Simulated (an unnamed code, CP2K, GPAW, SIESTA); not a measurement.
# One structure in several programs: K₂Se (Fm-3m, 3 atoms in the cell)

Band-structure calculation.

```
CELL_PARAMETERS angstrom
      0.00000     3.83595     3.83595
      3.83595     0.00000     3.83595
      3.83595     3.83595     0.00000
ATOMIC_POSITIONS crystal
  K  0.25000 0.25000 0.25000
  K  0.75000 0.75000 0.75000
  Se 0.00000 0.00000 0.00000
```

Shared settings, as the unnamed code writes them: kpoints.mp_grid.grid = 8 8 8; scf.occupations.method = fixed. Potentials and cutoffs stand in the table.

```tsv
code	model	gap along the path (eV)	smallest direct gap (eV)	cutoff
GPAW	LDA (Perdew-Wang 92), GPAW PAW datasets LDA (gpaw-data 1.0.1)	1.91	2.04	550 eV
unnamed code	LDA (PW92), PAW files made with PBE	1.90	2.04	default
CP2K	LDA (Pade form), GPW, DZVP-MOLOPT-SR-GTH basis, GTH-PADE potentials (GTH_POTENTIALS)	1.97	2.11	grid 500 Ry
SIESTA	LDA PW92, numerical atomic orbitals DZP, PseudoDojo LDA standard norm-conserving potentials (rewritten from UPF to PSML)	1.64	1.65	grid 350 Ry
```

The spread over the programs that give each value: gap along the path within 0.33 eV; smallest direct gap within 0.46 eV.

CP2K and SIESTA use small atom-centred bases, whose incompleteness enters pressures, forces and empty levels differently from a plane-wave cutoff.

In the gap along the path, SIESTA stands apart from the plane-wave programs.

The starting cell comes from a database of computed structures (which also holds hypothetical and non-ambient phases and stackings), without a prior relaxation at this level.

Left out of this page: Quantum ESPRESSO and Elk (not drawn, or without a comparable value); ABINIT (failed or unconverged); FLEUR (with a known weakness of the program).

Keys are those of the unnamed code.
